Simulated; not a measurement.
Input and output of a zone-centre phonon calculation for Zn2SeS (P-4m2, 4 atoms in the cell).

Computed with LDA (PW92), default PAW files made with PBE (plane waves).

```
Zn2SeS
1.0
    3.92102     0.00000     0.00000
    0.00000     3.92102     0.00000
    0.00000     0.00000     5.53869
Zn Se S
2 1 1
Direct
  0.50000   0.00000   0.76306
  0.00000   0.50000   0.23694
  0.00000   0.00000   0.50000
  0.50000   0.50000   0.00000
```

Reference input (self-consistent single point, DFT, LDA (PW92), plane waves, default PAW files made with PBE): basis.ecutwfc = 420 eV; kpoints.mp_grid.grid = 6 6 5; hamiltonian.xc = lda; hamiltonian.pseudopotentials = {kind: paw} (the program's default PAW files); scf.occupations.method = fixed. This run's input differs from it in these lines:

```diff
@@ -20,6 +20,7 @@
   occupations: { method: fixed }
-output:
-  forces: true
-  eigenvalues: true
-  stress: true
+  convergence: { dr2_threshold: 1.0e-07 eV }
+phonons:
+  method: dfpt
+  dielectric: true
+  rigid_motions: translations
```

Output, abridged:

```
SCF iter   1: F=—  HF=-12748.188048 eV  |F-HF|=—  |Δ(HF+E_count)|=         —  Δρ=6.37e-3  dr2=3.10e-2  ethr=1.77e-3  ⟨swp⟩=4.9  Hψ=10383  notcnv=0  defer=266
all-band conjugate gradients solve this SCF's bands
preconditioner: auto → Resta (q_TF=auto, 2.462 Å⁻¹)
SCF iter   2: F=—  HF=-12748.180041 eV  |F-HF|=—  |Δ(HF+E_count)|=   8.01e-3  Δρ=2.85e-3  dr2=7.44e-3  ethr=6.73e-5  ⟨swp⟩=3.0  Hψ=4960  notcnv=0  defer=276
   [... lines left out ...]
SCF iter   5: F=—  HF=-12748.177876 eV  |F-HF|=—  |Δ(HF+E_count)|=   5.16e-6  Δρ=8.86e-5  dr2=1.04e-5  ethr=3.05e-7  ⟨swp⟩=2.6  Hψ=4447  notcnv=0  defer=92
SCF iter   6: F=—  HF=-12748.177880 eV  |F-HF|=—  |Δ(HF+E_count)|=   3.79e-6  Δρ=3.24e-5  dr2=1.08e-6  ethr=2.26e-8  ⟨swp⟩=2.0  Hψ=4600  notcnv=0  defer=92
SCF iter   7: F=—  HF=-12748.177880 eV  |F-HF|=—  |Δ(HF+E_count)|=   2.49e-8  Δρ=1.05e-5  dr2=1.43e-7  ethr=2.35e-9  ⟨swp⟩=2.0  Hψ=4600  notcnv=0  defer=92
SCF iter   8: F=-12748.177880 eV  HF=-12748.177880 eV  |F-HF|=7.10e-9  |Δ(HF+E_count)|=   1.80e-7  Δρ=4.20e-6  dr2=1.11e-8  ethr=2.17e-10  ⟨swp⟩=14.0  Hψ=24223  notcnv=0
SCF 1 converged in 8 iterations: F = -12748.177880 eV  dr2 = 1.11e-8
DFPT response loops at Γ: preconditioner auto → Resta (q_TF=auto, 2.462 Å⁻¹)  ε∞=6.7 (no band partly filled) …
── the response to a field inside a basis, on 12×12×10 k-points: an SCF that follows is theirs, and a resumed run solves both again ──
Crystal: 4 atoms, lattice volume = 85.154 Å³
Bands: 24, of which v1, the nominal top of the filled ones, is band 23 counted from 1 (22 counted from 0)
k-points: 105
Initial density: handed on by an earlier stage of this run
Initial wavefunctions: pseudopotential atomic-orbital guess (no wavefunctions were taken with the density)
Eigensolver: Dense (105 Hₖ)
   [... lines left out ...]
WARN: field response: ε∞ stands inside a basis, on 12×12×10 points …
Free energy (F): -12748.177880 eV
Fermi energy:    6.024592 eV
   [... lines left out ...]
        196.60      1             0.0000
   [... 6 lines left out ...]
  optical modes at Γ + LO–TO along q̂ = [0.0000, 0.0000, 1.0000]:
      ω (cm⁻¹)  modes    IR ((D/Å)²/amu)
         84.92      2             0.0073
        196.60      1             0.0000
        204.01      2             6.1598
        218.19      1             1.2413
        264.19      2             8.6636
        302.91      1             5.9522
```

The run's two SCFs took 13 iterations in all.

Summary of the result:
- Free energy E − TS (on the zero of these files) = -12748.1779 eV
- Top of the valence band (on the code's own zero) = 6.02 eV
- Gap on the k-point mesh = 1.33 eV
- Zone-centre frequencies (cm⁻¹; negative means imaginary) = 0, 0, 0, 85, 85, 197, 200, 204, 204, 264, 264, 271
- ε∞, solved inside a basis on 12×12×10 k-points, with an estimated error of 0.02 (xx, yy, zz) = 6.95, 6.95, 6.92
- Born charges, solved on the same 12×12×10 k-points (mean of the diagonal, e) = Zn 2.03, Zn 2.03, Se -1.90, S -2.16

The starting cell comes from a database of computed structures (which also holds hypothetical and non-ambient phases and stackings), without a prior relaxation at this level. Its lattice was rescaled by up to half a per cent. The frequencies listed for the zone centre hold no LO-TO term.

Cost on one core of a shared machine: roughly 6 min.

Keys are those of the program.
